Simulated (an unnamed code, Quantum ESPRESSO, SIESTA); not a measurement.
## Code comparison for MoS₂ (P1, 6 atoms in the cell)

Self-consistent single point.

```xyz
6
Lattice="3.1854 0.0000 0.0000 -1.5927 2.7587 0.0000 0.0000 0.0000 13.1784" Properties=species:S:1:pos:R:3 pbc="T T T"
Mo     0.0065     0.0067     3.3041
Mo     0.0118    -0.0043     9.8546
S     -0.0260     1.8369     4.8393
S      1.5658     0.9419     8.3637
S      1.5973     0.8980    11.4191
S      0.0300     1.8381     1.7544
```

Shared settings, as the unnamed code writes them: kpoints.mp_grid.grid = 6 6 2; scf.occupations.method = fixed. Potentials and cutoffs stand in the table.

```
code                                                                                                                                        model  pressure (GPa)  largest force (eV/Å)  gap on the mesh (eV)       cutoff
----------------  -------------------------------------------------------------------------------------------------------------------------------  --------------  --------------------  --------------------  -----------
Quantum ESPRESSO                                                          PBEsol+U, PseudoDojo standard norm-conserving (PBESOL) pseudopotentials           -1.38                 1.275                 0.828        80 Ry
unnamed                                                                                                         PBEsol+U, PAW files made with PBE           -1.48                 1.272                 0.826      default
SIESTA            GGA PBEsol+U, numerical atomic orbitals TZP, PseudoDojo PBEsol standard norm-conserving potentials (rewritten from UPF to PSML)           -2.92                 1.264                 0.948  grid 300 Ry
```

Size of the force on each atom (eV/Å): Sizes of forces hide their directions.

```
code                Mo1    Mo2     S3     S4     S5     S6
----------------  -----  -----  -----  -----  -----  -----
Quantum ESPRESSO  0.287  1.275  0.341  1.059  0.283  0.227
unnamed           0.286  1.272  0.336  1.048  0.289  0.230
SIESTA            0.284  1.264  0.350  1.055  0.265  0.220
```

Hubbard term: U Mo-4d 5 eV, on ortho-atomic projectors in Quantum ESPRESSO and the unnamed code and on SIESTA's own localised projectors.

Gaps are read on the mesh.

On the unnamed code's run: spin polarisation is off. The U value is a test value, and with U on an open shell several self-consistent states can exist.

The spread over the programs that give each value: pressure within 1.54 GPa; largest force within 0.011 eV/Å; gap on the mesh within 0.122 eV.

SIESTA uses small atom-centred bases, whose incompleteness enters pressures, forces and empty levels differently from a plane-wave cutoff. The unnamed code's pressure is given at a fixed set of plane waves, as the other plane-wave codes print theirs. The same U acts on different projectors in SIESTA than in the plane-wave programs, which can move gaps and pressures. In the pressure, SIESTA (by 1.49) lies more than 1 GPa from the median of the plane-wave programs. In the gap, SIESTA (by 0.121) lies more than 0.12 eV from the median of the plane-wave programs.

The starting cell comes from a database of computed structures (which also holds hypothetical and non-ambient phases and stackings), without a prior relaxation at this level. Its atoms were displaced at random from the sites of space group no. 194. Mo lies above Mo in neighbouring layers (2Ha stacking), unlike natural 2H-MoS₂, where Mo lies above S.

Keys are those of the unnamed code.
